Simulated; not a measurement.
Data:

End structure of OH on the 1x1 (110) surface of bcc Mo, one in a 2x2 cell, started at the site 'bridge Mo-Mo (span 3.2 Å)':

```
CELL_PARAMETERS angstrom
      5.47470     0.00000     0.00000
     -1.82490     5.16159     0.00000
      0.00000     0.00000    26.00000
ATOMIC_POSITIONS crystal
  Mo 0.25000 0.25000 0.37429
  Mo 0.25000 0.75000 0.37429
  Mo 0.75000 0.25000 0.37429
  Mo 0.75000 0.75000 0.37429
  Mo 0.00000 0.00000 0.45665
  Mo 0.00000 0.50000 0.45665
  Mo 0.50000 0.00000 0.45665
  Mo 0.50000 0.50000 0.45665
  Mo 0.25040 0.24952 0.54352
  Mo 0.24930 0.75244 0.54376
  Mo 0.74753 0.25074 0.54376
  Mo 0.74736 0.75271 0.54158
  Mo 0.99077 0.00718 0.62833
  Mo 0.98701 0.51300 0.62392
  Mo 0.51323 0.98678 0.62752
  Mo 0.49281 0.50928 0.62832
  O  0.33053 0.16954 0.68129
  H  0.33987 0.16007 0.71846
```

Slab: 18 atoms, 6.5 Å thick at the start under the adsorbate (thin: gaps and levels are the slab's own); k 6x6x1, smearing 0.1 eV, dipole-corrected; single point; on the structure that PBE left under its start's symmetry; no spin, no spin-orbit, no U, no dispersion correction. At the end it is bonded to 3 Mo. In PBE it is, or lies within 0.03 eV of, the lowest of the starts that converged; the order may differ at this level.

A negative adsorption energy means that the adsorbate is more stable on the surface than in its reference.

Problem. What work function of the top face does r2SCAN, at the PBE geometry give?

Solution. 3.12 eV

Problem. Predict the change of the work function from r2SCAN, at the PBE geometry.

Solution. -1.51 eV

Problem. Give the adsorption energy against H2O(g) − ½ H2(g) at the same level at the level r2SCAN, at the PBE geometry.

Solution. -1.43 eV

Problem. Predict the change of the step from the bottom to the top vacuum level, against the clean slab from r2SCAN, at the PBE geometry.

Solution. -1.49 eV
